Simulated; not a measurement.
Spacing of the highest filled and lowest empty level at the zone centre in eight small model glasses of hand-chosen composition and density, fast-quenched (anions pushed apart in CHGNet runs), each at its PBE geometry, by PBE and by r2SCAN (plane waves, PAW). The cells are the first eight to finish that balance their formal charges (Hf18O36C only with its added carbon counted as neutral), show no moments and no lower geometry on charging where those were tested, and have a gap at both levels; defect levels can set the spacings.

```csv
cell,quench by,pressure (GPa),levels at the gap,PBE (eV),"experiment, tabulated (eV)"
Si24O24S24,CHGNet,1.7,localised at the filled edge,1.52,-
Si24O53Ta2,CHGNet,1.9,localised at both edges,4.49,-
Si24O50Sn,CHGNet,0.0,localised at both edges,3.40,-
Si24O45N2,CHGNet,-1.3,localised at the filled edge,3.49,-
In24O38Si,CHGNet,-0.9,localised at the filled edge,0.55,-
Si24O45F6,CHGNet,0.0,localised at the filled edge,5.17,-
Hf18O36C,CHGNet,-1.1,spread,1.59,-
Si30N44Ti3,CHGNet,2.5,localised at both edges,1.21,-
```

Problem. What does r2SCAN give, and how does it move these values against PBE?

Solution. Si24O24S24 1.73, Si24O53Ta2 4.93, Si24O50Sn 4.00, Si24O45N2 4.18, In24O38Si 0.97, Si24O45F6 5.88, Hf18O36C 1.80, Si30N44Ti3 1.52 eV. It raises them by +0.20 to +0.71 eV, +0.45 eV on average. A straight line through the eight gives r2SCAN = 1.09 × PBE +0.22 eV, with a scatter of 0.13 eV.
